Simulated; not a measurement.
# BeTe: response to strain

Consider BeTe in the zinc blende structure (space group F-43m, No. 216).

BeTe has the cubic space group F-43m (No. 216), the zinc blende structure, Pearson symbol cF8. Conventional cell: a = 5.6043 Å, b = 5.6043 Å, c = 5.6043 Å, α = 90.00°, β = 90.00°, γ = 90.00°. Be on 4a is coordinated by 4 Te at 2.427 Å (tetrahedral). Te on 4d sees 4 Be at 2.427 Å (tetrahedral). (Neighbours: up to the widest gap in distance over summed covalent radii, below 1.35, at either atom; cation-cation and far metal-metal contacts left out.)
(The calculation used a cell of 2 atoms; values per cell refer to that cell.)

Strains are applied to the cell and any free atomic positions relax.

Computed with Kohn–Sham DFT with the PBEsol functional, run with PAW and 420 eV plane waves, no SOC.

| isotropic strain (%) | band gap (eV) |
|---|---|
| -2.5 | 1.64 |
| -2 | ? |
| -1 | 1.76 |
| -0.5 | 1.80 |
| 0 | 1.84 |
| 1 | 1.91 |
| 1.5 | 1.94 |
| 2 | 1.98 |
| 2.5 | 2.01 |

Task: Fit E_g = E₀ + Dε (ε in %) to the rows shown and predict the withheld row.

Result: Least squares on the printed values gives E₀ = 1.83 eV, D = 73.7 meV per % of strain (largest residual 0.01 eV); this predicts 1.68 eV, and the run gives 1.68 eV, in agreement.

With Te present, leaving out spin-orbit coupling can change the band edges. No phonon test of stability was made.
